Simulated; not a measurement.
Consider LiH in the rock salt structure (space group Fm-3m, No. 225; a = 4.004 Å). Axes: x, y, z lie along the cube axes.

Level of theory: Kohn–Sham DFT with the r2SCAN functional, run with PAW and 500 eV plane waves, no spin-orbit coupling, earlier PAW set.

A first run, uniaxial strain ε_yy = −0.84 %, gives secant values C11 ≈ 87 GPa and C12 ≈ 13 GPa from its stress. A second run applies biaxial strain +1.80 %, plane normal [001], relaxed out of plane.

Q: What does linear elasticity predict for −ε⊥/ε∥ in the second run, and what does the run give?

A: Linear elasticity: 2 C12/C11 = 0.30. The run gives 0.30; any difference comes from nonlinear terms at these strains and numerical noise.

No phonon test of stability was made.
